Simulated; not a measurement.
InSe: Se → O

The reference is InSe (space group R3m, No. 160; a = 4.020 Å, c = 25.247 Å (hexagonal axes); layered, stacked along the Cartesian z axis).

Now apply this change: full substitution Se → O, then cell and atoms are relaxed.

Method: plane-wave PAW DFT at the r2SCAN+rVV10 level (unnamed code 500 eV), no SOC, earlier PAW set. Γ-centred 11×11×11 mesh, Fermi–Dirac width 0.05 eV, for the changed cell.

```yaml
volume_per_atom: 16.23 Å³ (base 29.44 Å³)
density: 6.69 g/cm³ (base 5.47 g/cm³)
lattice_parameter_a: 3.532 Å (base 4.020 Å)
c/a ratio: 5.104 (base 6.281)
shortest_interatomic_distance: 2.092 Å (base 2.644 Å)
band_gap: zero (base 0.80 eV)
```

Final structure:

```xyz
4
Lattice="1.7659 1.0195 6.0081 -1.7659 1.0195 6.0081 0.0000 -2.0391 6.0081" Properties=species:S:1:pos:R:3 pbc="T T T"
In     0.0000     0.0000    15.6805
In     0.0000     0.0000     0.4956
O      0.0000     0.0000     6.9705
O      0.0000     0.0000     2.8500
```

Stability against distortions was not tested. As relaxed here, InO is a hypothetical phase, not in the database extracts checked. All final runs are without spin polarisation. InO changed shape or symmetry markedly on relaxing and may have left the parent's structure type. A zero or small gap of InO can be the functional's error rather than a property of the material.
